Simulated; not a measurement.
Cell and atoms of amorphous Si72H9 on silicon (001): Atoms 1 to 56 are the crystal's; the lateral cell is the crystal's, and c was relaxed.

```
CELL_PARAMETERS angstrom
     10.93973     0.00000     0.00000
      0.00000    10.93973     0.00000
      0.00000     0.00000    23.92872
ATOMIC_POSITIONS crystal
  Si 0.16350 0.12458 0.99768
  Si 0.38987 0.39893 0.01543
  Si 0.11689 0.61314 0.01462
  Si 0.38403 0.87218 0.01334
  Si 0.63776 0.13919 0.00507
  Si 0.91906 0.41219 0.01164
  Si 0.65012 0.63819 0.01197
  Si 0.88231 0.88585 0.01653
  Si 0.03340 0.26007 0.05923
  Si 0.26568 0.00684 0.06674
  Si 0.01116 0.75792 0.06980
  Si 0.25880 0.51298 0.07240
  Si 0.51501 0.26215 0.06605
  Si 0.75786 0.01847 0.06737
  Si 0.51825 0.75734 0.06909
  Si 0.77170 0.51026 0.06939
  Si 0.14003 0.38107 0.12594
  Si 0.38891 0.13534 0.12324
  Si 0.13908 0.88397 0.12484
  Si 0.39009 0.63687 0.12652
  Si 0.64249 0.38364 0.12417
  Si 0.89572 0.14078 0.11920
  Si 0.63684 0.89066 0.12509
  Si 0.88676 0.63872 0.12826
  Si 0.01144 0.01187 0.17941
  Si 0.26566 0.25877 0.18201
  Si 0.01540 0.51062 0.18184
  Si 0.26425 0.76130 0.18295
  Si 0.51131 0.01266 0.18188
  Si 0.77058 0.26169 0.18058
  Si 0.51450 0.50788 0.18139
  Si 0.76176 0.76668 0.18265
  Si 0.13444 0.13710 0.23737
  Si 0.38992 0.38311 0.23925
  Si 0.14195 0.63202 0.24013
  Si 0.38601 0.88824 0.23928
  Si 0.63963 0.13715 0.23738
  Si 0.89123 0.38947 0.23918
  Si 0.63702 0.63842 0.23732
  Si 0.88920 0.88837 0.23966
  Si 0.01619 0.26580 0.29692
  Si 0.25620 0.01235 0.29402
  Si 0.01486 0.75869 0.29576
  Si 0.26570 0.50457 0.29829
  Si 0.51370 0.25980 0.29655
  Si 0.76281 0.01500 0.29549
  Si 0.50972 0.75896 0.29459
  Si 0.76514 0.51711 0.29388
  Si 0.14168 0.38324 0.35940
  Si 0.37651 0.13738 0.35173
  Si 0.13747 0.88592 0.35192
  Si 0.39044 0.63191 0.35364
  Si 0.64126 0.39205 0.34946
  Si 0.88376 0.14630 0.35188
  Si 0.63433 0.88636 0.34926
  Si 0.89021 0.63538 0.35408
  Si 0.07870 0.03917 0.77684
  Si 0.65610 0.63062 0.46544
  Si 0.48231 0.82902 0.75682
  Si 0.75623 0.01239 0.84619
  Si 0.36538 0.29917 0.62916
  Si 0.59583 0.84924 0.59929
  Si 0.38279 0.65525 0.90114
  Si 0.27978 0.58818 0.82161
  Si 0.88915 0.39022 0.47577
  Si 0.31981 0.89970 0.54916
  Si 0.50769 0.52689 0.95826
  Si 0.01513 0.51089 0.41482
  Si 0.50020 0.00098 0.95190
  Si 0.32457 0.10391 0.91033
  Si 0.76091 0.76741 0.40669
  Si 0.42534 0.43300 0.80414
  Si 0.98676 0.77621 0.66748
  Si 0.44611 0.34109 0.46473
  Si 0.00695 0.01618 0.40433
  Si 0.23431 0.75230 0.95779
  Si 0.39090 0.10688 0.67240
  Si 0.26035 0.75431 0.40785
  Si 0.03828 0.98219 0.62631
  Si 0.45899 0.25749 0.86608
  Si 0.19109 0.02423 0.69184
  Si 0.78017 0.75736 0.95506
  Si 0.50537 0.01126 0.40340
  Si 0.11267 0.13279 0.47132
  Si 0.52313 0.32996 0.56219
  Si 0.49281 0.74009 0.66801
  Si 0.79940 0.90927 0.60789
  Si 0.59338 0.13385 0.81308
  Si 0.46927 0.01701 0.59026
  Si 0.52091 0.50860 0.41067
  Si 0.93691 0.72048 0.76114
  Si 0.61571 0.39296 0.90035
  Si 0.77304 0.57054 0.73648
  Si 0.83500 0.41124 0.66650
  Si 0.54588 0.73269 0.84253
  Si 0.71080 0.28267 0.77148
  Si 0.56365 0.41810 0.73396
  Si 0.31469 0.73691 0.61497
  Si 0.53329 0.75853 0.51557
  Si 0.68008 0.45493 0.59813
  Si 0.02496 0.79241 0.50609
  Si 0.85123 0.21684 0.70485
  Si 0.88215 0.93189 0.77028
  Si 0.07834 0.84099 0.90221
  Si 0.27746 0.79230 0.78106
  Si 0.39980 0.86881 0.46023
  Si 0.81419 0.05725 0.53375
  Si 0.63512 0.53638 0.82261
  Si 0.20937 0.95400 0.84551
  Si 0.61303 0.57386 0.67091
  Si 0.64597 0.87278 0.90158
  Si 0.77615 0.29414 0.95357
  Si 0.58995 0.17836 0.44904
  Si 0.01021 0.00376 0.95750
  Si 0.96411 0.22103 0.53085
  Si 0.90364 0.72262 0.57957
  Si 0.19390 0.80785 0.68923
  Si 0.87052 0.90768 0.46101
  Si 0.12675 0.96991 0.53634
  Si 0.26445 0.25447 0.42052
  Si 0.54930 0.02859 0.73218
  Si 0.86384 0.12267 0.91276
  Si 0.02445 0.24221 0.76285
  Si 0.76250 0.01742 0.69526
  Si 0.14592 0.63358 0.46974
  Si 0.79703 0.55029 0.53006
  Si 0.61227 0.13820 0.54338
  Si 0.76294 0.27549 0.41067
  H  0.34092 0.40733 0.66595
  H  0.95491 0.45345 0.64186
  H  0.27047 0.61496 0.59517
  H  0.31199 0.32709 0.97521
  H  0.12359 0.30951 0.73219
  H  0.15733 0.52941 0.82991
  H  0.99313 0.31601 0.81372
  H  0.24944 0.27641 0.59680
  H  0.78170 0.34756 0.81654
```

Method: PBE, scalar-relativistic without spin-orbit coupling (plane waves to 420 eV, PAW).

The film was packed at random, melted and quenched on the CHGNet potential while the crystal's atoms were held, annealed with the faces free, and all was then relaxed with DFT. The hot cell started wider than the set density and was brought back towards it in steps. It is the lowest in DFT energy of 4 quenches. It is a model cell: composition and starting density were chosen by hand. No dispersion term was used.

Neighbours within Si-Si 2.68 Å, Si-H 1.72 Å, H-H 0.90 Å count as bonded.

Problem. Which bonds join crystal and film, and how many per nm² of interface (two interfaces a cell)?

Solution. Si-Si: 28 (11.7 per nm²), Si-H: 1 (0.4 per nm²).

Problem. Give the coordination and bond lengths of the film's atoms.

Solution. 
```yaml
Mean coordination of Si: 3.89 (9 with 3, 62 with 4, 1 with 5)
Mean coordination of H: 1.00 (9 with 1)
Mean Si-Si bond: 2.382 Å (spread 0.065 Å)
Mean Si-H bond: 1.503 Å (spread 0.005 Å)
Bond angle at Si: mean 108.3°, spread 12.7°
```
